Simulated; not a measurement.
A relaxation of cell and atoms of HfVF6 (Fm-3m, 8 atoms in the cell) with the program.

Method: PBEsol+U, default PAW files made with PBE (plane waves).

```
HfVF6
1.0
    0.00000     4.02100     4.02100
    4.02100     0.00000     4.02100
    4.02100     4.02100     0.00000
F V Hf
6 1 1
Direct
  0.24491   0.24491   0.75509
  0.75509   0.75509   0.24491
  0.75509   0.24491   0.24491
  0.24491   0.75509   0.75509
  0.24491   0.75509   0.24491
  0.75509   0.24491   0.75509
  0.50000   0.50000   0.50000
  0.00000   0.00000   0.00000
```
Moments meant for the start (each program seeds them in its own way; μB, in the order of the atoms F F F F F F V Hf): 0.0 0.0 0.0 0.0 0.0 0.0 2.0 0.0.

Reference input (self-consistent single point, DFT, PBEsol+U, plane waves, default PAW files made with PBE): basis.ecutwfc = 420 eV; kpoints.mp_grid.grid = 4 4 4; hamiltonian.xc = pbesol; hamiltonian.pseudopotentials = {kind: paw} (the program's default PAW files); hamiltonian.hubbard.sites = [{species: V, l: d, u_eff: 3.25}] eV; magnetization.spin_polarized = true; scf.occupations.method = fermi_dirac; scf.occupations.width = 0.136 eV. This run's input differs from it in these lines:

Input:
```diff
@@ -15,3 +15,3 @@
 basis:
-  ecutwfc: 420.0
+  ecutwfc: 250.0
 kpoints:
@@ -32,2 +32,4 @@
     width: 0.136
+relax:
+  cell: {}
 output:
```

Output (repeated stretches shortened):

```
   [... SCF lines of the steps left out ...]
relax step   1: F+E_penalty+E_count = -23274.81162141 eV  Δ(F+E_penalty+E_count) = +0.000e0 eV  max|allowed force component| = 1.294e0 eV/Å  Δτ_max = 0.0000 Å  P = +4.242 GPa  Ω = 130.027 Å³  (22 SCF iters, dr2 threshold 1.00e-7 eV, accepted)
relax step   2: F+E_penalty+E_count = -23272.69236405 eV  Δ(F+E_penalty+E_count) = +2.119e0 eV  max|allowed force component| = 3.960e-2 eV/Å  Δτ_max = 0.0295 Å  P = -10.923 GPa  Ω = 133.079 Å³  energy of the carried Pulay correction = -2.161e0 eV  [...]
   [... lines left out ...]
relax step  20: F+E_penalty+E_count = -23274.26441768 eV  Δ(F+E_penalty+E_count) = +2.464e-3 eV  max|allowed force component| = 6.017e-4 eV/Å  Δτ_max = 0.0008 Å  P = +0.019 GPa  Ω = 132.091 Å³  energy of the carried Pulay correction = -1.820e-1 eV  [...]
relax step  21: F+E_penalty+E_count = -23274.62870770 eV  Δ(F+E_penalty+E_count) = -3.643e-1 eV  max|allowed force component| = 3.676e-3 eV/Å  Δτ_max = 0.0000 Å  P = -0.026 GPa  Ω = 132.091 Å³  stress off target by 2.58e-2 GPa  SCF on the basis [...]
basis re-selected at this cell: Δ(F+E_penalty+E_count) = -3.643e-1 eV, ΔP = -0.045 GPa vs the last step
the relaxation is at rest under the 48 symmetry operations that the run kept from its start: a minimum is not shown …
Magnetization: 3.0000 μB (42.0000 up, 39.0000 down)
Absolute magnetization: 3.0809 μB (∫|ρ↑−ρ↓|, with the PAW one-centre terms)
Spin contamination: 0.0039 ħ² per cell (⟨S²⟩ above its minimum at these occupations)
   [... lines left out ...]
Free energy (F): -23274.628708 eV
Fermi energy:    6.720119 eV
  cell:  # Å, volume = 132.0905 Å³
Crystal: 8 atoms, lattice volume = 132.091 Å³
preconditioner: auto → none
preconditioner: auto → Resta (q_TF=auto, 2.515 Å⁻¹)
spin=Collinear: Resta preconditioning applied to the charge; magnetization (m = ρ↑ − ρ↓) channel mixes plain (no charge-response kernel on spin).
spin-set hold released at iteration 10 (site moments contracting)
Absolute magnetization: 3.0809 μB (∫|ρ↑−ρ↓|, with the PAW one-centre terms)
Free energy (F): -23274.628708 eV
   [... lines left out ...]
    - { symbol: F, position: [0.24862970502835802, 0.751370294971642, 0.7513702949716419] }
    - { symbol: F, position: [0.24862970502835835, 0.7513702949716417, 0.24862970502835835] }
    - { symbol: F, position: [0.751370294971642, 0.24862970502835802, 0.7513702949716419] }
    - { symbol: V, position: [0.5, 0.5, 0.5] }
    - { symbol: Hf, position: [-3.0249672028281e-19, 7.583483238289193e-21, 1.9969839194157698e-19] }
```

The run converged. 

Summary of the result:
* **Free energy E − TS (on the zero of these files)**: -23274.6287 eV
* **Pressure**: -0.03 GPa
* **Largest force (vector length)**: 0.004 eV/Å
* **Size of the cell's spin moment**: 3.00 μB
* **Hubbard energy**: 0.796 eV
* **Final cell**: a = b = c = 5.7165 Å, α = β = γ = 60.00°
* **Final volume per atom**: 16.51 Å³
* **Self-consistent calculations in the run**: 22

The starting cell comes from a database of published, mostly measured structures (it also holds non-ambient and calculated ones), without a prior relaxation at this level. With one magnetic atom in the cell only a parallel order is possible. With U or open f shells several self-consistent states can exist. The relaxation keeps the symmetry of its start, so its end need not be a minimum. The program's pressure includes its estimate of the finite-basis (Pulay) stress. Without the estimate this run gives -114.48 GPa. The cutoff of 250 eV lies below the one recommended for these files, and the plane-wave basis is too small here: the relaxation ends at a higher energy (-23274.63 eV) than it started from (-23274.81 eV). The final cell, positions and energy are therefore not converged in the basis, and shouldn't be taken as the equilibrium values of PBEsol+U.

These are the values that this program gave, and no reference: magnets with a U can end in a higher state.

Cost on one core of a shared machine: roughly 60 s.
